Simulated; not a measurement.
## Point defects in MoS2

The reference is a 12-atom supercell of MoS₂ in the 2H-MoS2 type structure (space group P6_3/mmc, No. 194; a = 3.1494 Å, c = 12.0903 Å; layered, stacked along the Cartesian z axis) at its relaxed geometry.

One neutral defect a cell, atoms relaxed at fixed cell.

All numbers come from PBE-D3(BJ) (PAW, spin-orbit coupling left out).

```json
[
 {"variant": "perfect supercell", "largest displacement of a host atom from its site in the perfect cell": "–", "pressure": "0.0 GPa"},
 {"variant": "Se on a S site", "largest displacement of a host atom from its site in the perfect cell": "[?]", "pressure": "[?]"},
 {"variant": "H interstitial (started 2.33 Å from the nearest host atom)", "largest displacement of a host atom from its site in the perfect cell": "0.09 Å", "pressure": "0.4 GPa"},
 {"variant": "S interstitial (started 2.16 Å from the nearest host atom)", "largest displacement of a host atom from its site in the perfect cell": "[?]", "pressure": "[?]"},
 {"variant": "Te on a S site, symmetric start", "largest displacement of a host atom from its site in the perfect cell": "0.22 Å", "pressure": "3.3 GPa"},
 {"variant": "Mo on a S site (antisite), symmetric start", "largest displacement of a host atom from its site in the perfect cell": "0.63 Å", "pressure": "-1.9 GPa"}
]
```

**Question.** Some entries are withheld; estimate them.

**Answer.** 
- Se on a S site, largest displacement of a host atom from its site in the perfect cell: 0.07 Å
- Se on a S site, pressure: 1.2 GPa
- S interstitial (started 2.16 Å from the nearest host atom), largest displacement of a host atom from its site in the perfect cell: 1.04 Å (mostly because the two MoS₂ layers slid over each other, which changed their stacking, and not a local distortion around the defect)
- S interstitial (started 2.16 Å from the nearest host atom), pressure: 8.7 GPa

Other magnetic orders, which the real material may have, were not ruled out. The cell is small, so the values are those of an ordered compound at a high defect concentration; dilute-limit values will differ. The mesh was chosen for an insulator and is coarse for the gapless case. Defects with a symmetric start kept the site's symmetry and may sit on a saddle; the others started slightly shaken. Starting moments died away, wholly or in part, for Se on a S site, H interstitial (started 2.33 Å from the nearest host atom), S interstitial (started 2.16 Å from the nearest host atom) and Te on a S site and more; another magnetic solution may exist. The program warned that a D3 coordination switch lies within reach, so dispersion energies are less smooth here.
